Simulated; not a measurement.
BeTe in the zinc blende type, held in plane at the (111) lattices named and relaxed along the normal. Left out are strains over 5 % and unequal in-plane strains.

Values marked by level come from PBE (plane waves to 420 eV, PAW); r2SCAN (plane waves to 500 eV, PAW); PBE with spin-orbit coupling (plane waves to 420 eV, PAW); HSE06 (plane waves to 420 eV, PAW); HSE06 with spin-orbit coupling (plane waves to 420 eV, PAW). Geometries and values that name no level are of the first. Values not marked SOC have no spin–orbit coupling. HSE06 ran on meshes of its own (6×6×2); its edges and gaps are taken over the mesh and over extra points off it, mostly where PBE has its edges.

```csv
in-plane lattice of,in-plane strain (%),strain along the normal (%)
Si,-3.420,1.37
ZnSe,1.220,-0.50
GaAs,1.450,-0.57
Ge,1.750,withheld
CdS,4.640,-1.67
```

**Question.** Fit y = a + b x to the rows shown by least squares, with x the second column and y the third, and predict the withheld row.

**Answer.** The fit gives a = 0.027 and b = -0.380, with a root-mean-square miss of 0.056 on the rows shown. At x = 1.750 it predicts -0.64; the run gives -0.66, a miss of +0.02.
